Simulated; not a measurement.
Structure of liquid or glassy (it is in mid-quench) Hf₆Nb₆Ta₆Ti₆Zr₆N₁₅ (periodic cell): The frame is taken from the quench, at a set temperature of 2030 K (mean kinetic temperature of the ramp that ends there 2238 K), run with the CHGNet potential and a short-range wall. N atoms were pushed apart under 1.9 Å during the dynamics, to hinder bonds among them. The volume is set by the preparation, not predicted. It is a model cell: composition and starting density were chosen by hand, and all elements were melted together. Formal charges leave 87 electrons over. Levels lie close to the Fermi energy in this frame, and no moments were tried. The stretch lasted under a few ps.

```
Hf2Nb2Ta2Ti2Zr2N5
1.0
    8.68941     0.00000     0.00000
    0.00000     8.68941     0.00000
    0.00000     0.00000     8.68941
Hf Nb Ta Ti Zr N
6 6 6 6 6 15
Cartesian
  6.61277   8.18254   5.25523
  1.50249   8.41086   2.49531
  5.44741   6.22869   8.64908
  7.56240   5.46614   6.84310
  5.45082   2.89793   8.13614
  0.49678   3.76114   4.22888
  3.25046   2.87493   4.51744
  6.93251   7.25743   2.52911
  0.87175   5.57451   1.56082
  4.88690   0.51712   7.06009
  3.36754   4.91769   0.52417
  1.61197   4.42174   6.80379
  4.34025   4.80939   6.04581
  5.22239   3.38305   2.29760
  2.47510   1.53108   7.55684
  8.64029   2.45081   8.39891
  5.78004   0.54275   0.64480
  6.32033   2.56795   5.25052
  8.05426   8.22938   0.04440
  3.16582   5.85006   2.99000
  7.47243   4.36088   1.61972
  3.59025   8.44844   0.90394
  3.39363   6.97632   5.07553
  0.28892   0.99618   5.51484
  0.43240   6.73346   4.67885
  1.84528   7.55179   7.71875
  6.10368   5.26113   3.93576
  2.33594   2.86191   1.88478
  4.53785   0.41700   3.32907
  7.75017   1.57848   2.53178
  7.76776   6.47034   0.86025
  2.40265   5.07313   4.87400
  8.22669   8.59087   3.62302
  6.79453   2.55437   0.76373
  2.72803   6.72103   1.09341
  2.00473   3.57535   8.54851
  0.74339   1.03462   0.75900
  1.45468   1.89678   4.04499
  5.41582   5.30428   1.90564
  5.21411   6.42547   6.26302
  7.49132   3.32669   6.88194
  7.08706   3.48570   3.42252
  8.54651   7.53786   6.61166
  4.17583   1.87572   1.51887
  4.14142   2.57373   6.49507
```

All values below come from PBE, scalar-relativistic without spin-orbit coupling (plane waves to 420 eV, PAW). Sampling: one k-point at (1/4, 1/4, 1/4); Fermi-Dirac width 0.1 eV; no spin polarisation, though the count of electrons is odd. One k-point is coarse where levels lie close to the Fermi energy, as here: forces can move by some tenths of an eV/Å on a denser mesh.

Problem. What static pressure (without the ions' kinetic part) does the frame have on this sampling and cutoff?

Solution. 9.36 GPa

Problem. Give the DFT forces beside those of the CHGNet potential, and the mean absolute difference of the components.

Solution. 
```csv
atom,Fx,Fy,Fz,Fx CHGNet,Fy CHGNet,Fz CHGNet
Hf1,-0.10,-0.71,0.76,0.18,-1.21,1.27
Hf2,-1.00,-0.14,0.64,-1.31,0.85,0.17
Hf3,2.10,1.97,-1.13,1.66,2.11,-0.72
Hf4,0.19,-0.52,1.16,-0.31,0.25,0.81
Hf5,-0.93,5.06,-2.93,-1.61,3.42,-2.40
Hf6,-1.01,1.46,-0.43,-0.67,0.79,-0.16
Nb7,-0.01,-0.34,2.51,0.08,-0.60,1.67
Nb8,0.54,1.06,-1.34,0.09,1.07,-0.91
Nb9,0.18,1.89,-1.43,0.93,1.25,-0.88
Nb10,-2.07,-3.05,-3.96,-1.70,-2.18,-3.58
Nb11,-0.13,-0.38,-1.76,0.79,-0.02,-1.54
Nb12,0.45,1.63,-0.76,-0.17,0.84,-0.71
Ta13,-1.12,-3.07,1.93,-2.17,-4.06,1.40
Ta14,-1.84,-3.83,0.53,-0.91,-2.42,0.93
Ta15,-0.03,1.96,-0.21,0.10,2.18,-0.14
Ta16,-1.29,3.75,-0.96,-0.92,2.59,-1.37
Ta17,3.02,0.14,3.17,2.27,1.27,2.34
Ta18,-0.62,0.64,0.17,-0.17,0.35,0.74
Ti19,0.77,-1.02,-2.05,0.89,-0.51,-2.23
Ti20,0.55,-1.55,0.92,0.78,-1.15,-0.72
Ti21,-0.09,1.52,-0.77,-0.68,1.06,-1.75
Ti22,-0.83,1.16,-0.16,-0.75,0.52,-0.38
Ti23,-0.17,2.47,1.84,0.87,2.08,2.29
Ti24,2.04,-0.25,-0.15,0.99,-0.71,-0.10
Zr25,1.33,-0.72,-0.28,0.97,-0.28,-0.10
Zr26,-0.56,-2.09,-1.42,-0.11,-1.96,-0.73
Zr27,-0.12,2.98,4.47,-0.20,2.24,3.41
Zr28,-1.79,-3.25,-0.36,-2.57,-2.46,0.34
Zr29,0.05,1.07,0.98,0.07,0.45,0.89
Zr30,0.54,0.02,0.94,0.68,0.59,-0.19
N31,-0.81,-2.10,-1.62,-0.48,-1.64,-1.43
N32,0.06,-0.87,0.19,0.22,-0.04,-0.22
N33,0.98,-1.92,1.71,0.97,-1.89,2.01
N34,2.33,-1.09,3.20,2.81,-0.80,3.36
N35,-1.76,1.22,0.95,-1.72,0.93,0.75
N36,-1.46,-2.39,0.01,-1.40,-2.43,0.25
N37,1.21,-1.81,2.06,1.31,-1.93,1.80
N38,-0.45,-0.39,-1.74,-0.04,-0.44,-0.95
N39,-0.39,2.31,-0.79,-0.78,1.87,-0.73
N40,2.53,3.50,-0.23,2.85,4.33,-0.02
N41,-0.15,-0.83,-1.16,-0.84,-0.54,-0.84
N42,0.61,-1.18,0.35,0.53,-1.44,0.71
N43,-0.92,0.78,0.14,-0.67,1.02,0.07
N44,0.09,-2.48,-1.52,0.19,-2.71,-0.98
N45,0.09,-0.59,-1.49,-0.06,-0.68,-1.37
```
(forces in eV/Å)
Mean absolute difference 0.451 eV/Å against an r.m.s. DFT component of 1.63 eV/Å.
